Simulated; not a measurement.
For WO3 (Pm-3m, No. 221, 4 atoms in the cell; start mp-19390; a measured phase of this formula has another space group), LDA (plane waves, PAW) gives:

- lattice constant a = 3.776 Å
- bulk modulus = 261 GPa
- cohesive energy = 7.84 eV/atom
- band gap = 0.56 eV

Q: What does PBEsol (plane waves, PAW) give for the same quantities?

A: 
- lattice constant a: 3.799 Å (increases by 0.6 %)
- bulk modulus: 248 GPa (falls by 5.0 %)
- cohesive energy: 7.01 eV/atom (shrinks by 0.83 eV/atom)
- band gap: 0.58 eV (stays essentially unchanged)

Changes are worked out from the printed values.

Unless a cell is named, each level is at its own relaxed cell (LDA 13.46, PBEsol 13.71 Å³/atom).

Levels without +SOC leave out spin–orbit coupling, which shifts energies and cells of such heavy elements.

Spin–orbit coupling is included only where a level's name says +SOC; with heavier elements it mostly lowers gaps and can invert bands. Density-functional gaps are differences of (generalised) Kohn–Sham levels.

Caveats: the bulk modulus is −V dP/dV from two relaxed cells at ±2 % in volume (LDA, PBEsol); the relaxation could not lower the start's symmetry, so the cell can be a saddle point above a distorted one (LDA, PBEsol). The program's density-functional and Hartree–Fock values are scalar-relativistic unless marked +SOC, with PAW data made under PBE.

A start named mp-… is a Materials Project structure, which need not be a measured phase.
